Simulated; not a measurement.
Consider a (111) superlattice of 4 double layers of ZnTe and 5 of CdSe (both in the zinc blende type), in-plane lattice that of ZnTe; the cell holds Zn4Te4Cd5Se5 (CdSe held in this type, which need not be the stable form). Offsets are the edge of CdSe less that of ZnTe.

Method: PBE (plane waves to 420 eV, PAW). Scalar-relativistic, without spin–orbit coupling; with elements this heavy it can move edges by tenths of an eV. Its k-point mesh 6×6×1, Fermi–Dirac width 0.01 eV.

Problem. Predict its period, gap and band alignment.

Solution. 
```
Item                                                                             Result
------------------------------------------------------------------  -------------------
period                                                                          32.23 Å
in-plane lattice vector                                                         4.370 Å
PBE gap of the superlattice over the mesh and listed points off it              0.11 eV
valence offset, CdSe less ZnTe (PBE)                                           -0.44 eV
conduction offset, CdSe less ZnTe (PBE)                                        -1.02 eV
alignment (PBE)                                                     type II (staggered)
```
